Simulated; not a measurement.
InP (zinc blende), {110} plane, cut in the gap of 2.11 Å between InP and InP layers, slip along 1/2<110>. One fault in a tilted cell, atoms relaxed along the normal alone, height held. The relaxation kept the symmetry of its start, so a lower minimum of less symmetry isn't excluded. Γ-centred 5×6×2 mesh, Fermi-Dirac smearing of 0.05 eV. On the geometry relaxed with PBE (plane waves, PAW), PBE's highest fault energy of the shifts 1/6, 1/3, 1/2 and 2/3 is 1.12 J/m². Spin-orbit coupling is left out.

Q: What does r2SCAN give on the same geometry, and which way does PBE differ? What does the single point cost against one with a GGA (PBEsol)?

A: 1.27 J/m²: PBE lies below it by 12 %. The others differ from it by -6 % (LDA), -10 % (PBEsol). A single point costs under twice PBEsol's. r2SCAN is a yardstick, not the exact value, and runs at PBE's lattice, where the bulk stands at -4.1 GPa in LDA, -2.5 GPa in PBEsol, -1.7 GPa in r2SCAN.
